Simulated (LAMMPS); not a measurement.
MD of ZnO (wurtzite) at zero pressure over temperature, 432 atoms; each row names its start.

All values are model results, not measurements: classical MD, Buckingham potential of Lewis and Catlow, J. Phys. C 18, 1149 (1985), first set, used with rigid ions (no shells), PPPM sums, short-range terms cut at 10 Å, modified for these runs by an r^-4 repulsive force inside the short-range force's maximum, run in LAMMPS.

| T (K), start | state | volume | enthalpy | first peak of g(r), O-Zn | coordination number of O by Zn | D(O) | D(Zn) |
|---|---|---|---|---|---|---|---|
| 100, crystal | crystal; no diffusion seen in 21 ps | 11.7576 ± 0.0002 Å³/atom | -19.9319 ± 0.0001 eV/atom | 1.97 Å, height 18.6 | 4.00 (counted to 2.54 Å) | - | - |
| 200, crystal | crystal; no diffusion seen in 21 ps | 11.7833 ± 0.0002 Å³/atom | -19.9061 ± 0.0002 eV/atom | 1.97 Å, height 14.1 | 4.00 (counted to 2.54 Å) | - | - |
| 300, crystal | crystal; no diffusion seen in 21 ps | 11.8084 ± 0.0002 Å³/atom | -19.8798 ± 0.0002 eV/atom | 1.97 Å, height 11.6 | 4.00 (counted to 2.54 Å) | - | - |
| 1010, crystal | crystal; no diffusion seen in 21 ps | 12.001 ± 0.002 Å³/atom | -19.6906 ± 0.0008 eV/atom | 1.96 Å, height 6.9 | 4.00 (counted to 2.54 Å) | - | - |
| 1350, crystal | crystal; no diffusion seen in 21 ps | 12.099 ± 0.002 Å³/atom | -19.597 ± 0.001 eV/atom | 1.95 Å, height 5.7 | 4.01 (counted to 2.58 Å) | - | - |
| 1690, crystal | crystal; no diffusion seen in 21 ps | 12.237 ± 0.008 Å³/atom | -19.495 ± 0.001 eV/atom | 1.94 Å, height 5.0 | 4.06 (counted to 2.62 Å) | - | - |
| 2020, crystal | solid that has left the starting structure; no diffusion seen in 21 ps | 12.12 ± 0.02 Å³/atom | -19.390 ± 0.001 eV/atom | 1.96 Å, height 4.4 | - | - | - |
| 2360, crystal | solid that has left the starting structure; no diffusion seen in 21 ps | 12.40 ± 0.02 Å³/atom | -19.294 ± 0.003 eV/atom | 1.93 Å, height 4.3 | - | - | - |
| 2700, crystal | solid that passes the test for the starting structure, but whose volume continues the 2020 and 2360 K rows, so probably not wurtzite either; no diffusion seen in 21 ps | 12.65 ± 0.02 Å³/atom | -19.192 ± 0.002 eV/atom | 1.91 Å, height 4.0 | - | - | - |
| 1240, melt | viscous melt or glass; no diffusion seen in 42 ps | 13.299 ± 0.005 Å³/atom | -19.401 ± 0.003 eV/atom | 1.92 Å, height 5.9 | 4.09 (counted to 2.78 Å) | - | - |
| 1580, melt | liquid | 13.20 ± 0.03 Å³/atom | -19.302 ± 0.001 eV/atom | 1.91 Å, height 5.1 | 4.05 (counted to 2.74 Å) | - | - |
| 1800, melt | liquid | 13.37 ± 0.03 Å³/atom | -19.215 ± 0.002 eV/atom | 1.90 Å, height 5.1 | 4.11 (counted to 2.82 Å) | - | (4.1 ± 0.2) × 10^-6 cm²/s |
| 2020, melt | liquid | 13.49 ± 0.05 Å³/atom | -19.140 ± 0.001 eV/atom | 1.89 Å, height 4.6 | 4.15 (counted to 2.86 Å) | (1.1 ± 0.1) × 10^-5 cm²/s | (9.5 ± 0.5) × 10^-6 cm²/s |
| 2250, melt | liquid | 13.76 ± 0.03 Å³/atom | -19.052 ± 0.001 eV/atom | 1.88 Å, height 4.7 | 4.19 (counted to 2.90 Å) | (2.1 ± 0.2) × 10^-5 cm²/s | (1.8 ± 0.1) × 10^-5 cm²/s |
| 2480, melt | liquid | 13.93 ± 0.03 Å³/atom | -18.968 ± 0.002 eV/atom | 1.90 Å, height 4.4 | 4.21 (counted to 2.94 Å) | (3.1 ± 0.3) × 10^-5 cm²/s | (2.9 ± 0.2) × 10^-5 cm²/s |
| 2810, melt | liquid | 14.20 ± 0.07 Å³/atom | -18.859 ± 0.002 eV/atom | 1.87 Å, height 4.4 | 4.06 (counted to 2.86 Å) | (4.8 ± 0.3) × 10^-5 cm²/s | (4.0 ± 0.3) × 10^-5 cm²/s |
| 3150, melt | liquid | 14.54 ± 0.03 Å³/atom | -18.749 ± 0.002 eV/atom | 1.84 Å, height 3.9 | 3.96 (counted to 2.82 Å) | (7.1 ± 0.3) × 10^-5 cm²/s | (6.0 ± 0.6) × 10^-5 cm²/s |
| 3600, melt | liquid | 15.09 ± 0.06 Å³/atom | -18.596 ± 0.003 eV/atom | 1.83 Å, height 4.0 | - | (8.7 ± 0.3) × 10^-5 cm²/s | (8.2 ± 0.5) × 10^-5 cm²/s |

Measured melting point: 2247 K (chemicals 1.5.2 (Python package), Misc/Physical Constants of Inorganic Compounds.csv; one source, unchecked).

Caution: the potential ionic pair potential lewis1985a is fitted to static crystal properties with a polarisable anion, which is rigid here.

Caution (rows 1010, crystal; 1350, crystal; 1690, crystal; 2700, crystal; 1580, melt; 1800, melt; 2020, melt; 2250, melt; 2480, melt; 2810, melt; 3150, melt; 3600, melt): a run this short can hold a crystal over, or a liquid under, the potential's own melting point, which these runs don't give.

Caution (rows 2020, crystal; 1240, melt): enthalpy drifts during the constant-pressure average: a transition or slow ageing; fluctuation values are void.

Caution (rows 1240, melt; 1580, melt; 1800, melt; 2020, melt; 2250, melt; 2480, melt; 2810, melt; 3150, melt; 3600, melt): at ambient pressure real ZnO sublimes or decomposes before or as it melts, so this liquid is the model's.

From the crystal rows between 100 and 300 K, estimate the mean linear expansion coefficient and the heat capacity. The slope of ln V over three gives 7.2 × 10^-6 /K, and dH/dT = 3.0 kB/atom. Nuclei are classical here, so the heat capacity stays near 3 kB/atom, where a real crystal's falls off below its Debye temperature.

Fit an Arrhenius law to the diffusion of O in the liquid. ln D against 1/T from 2020 to 3600 K gives an activation energy of 0.84 eV and D0 = 0.0015 cm²/s.

Fit an Arrhenius law to the diffusion of Zn in the liquid. ln D against 1/T from 1800 to 3600 K gives an activation energy of 0.91 eV and D0 = 0.0018 cm²/s.

States go by the mean squared displacement: a species diffuses where it passes 1.5 Å², still rises and gives D over 1e-6 cm²/s; a crystal has left its structure where atoms lie 0.35 Å off their sites on average or a cubic box changes its shape by 3 %, or the axial ratios of another lie 8 % off the starting cell's, which the potential's own relaxation can also do.

Errors of D are the spread over four groups of atoms in one short run; a floor of about 5 %, a picked value, is safer.

Uncertainties are statistical and leave out the potential's own error.
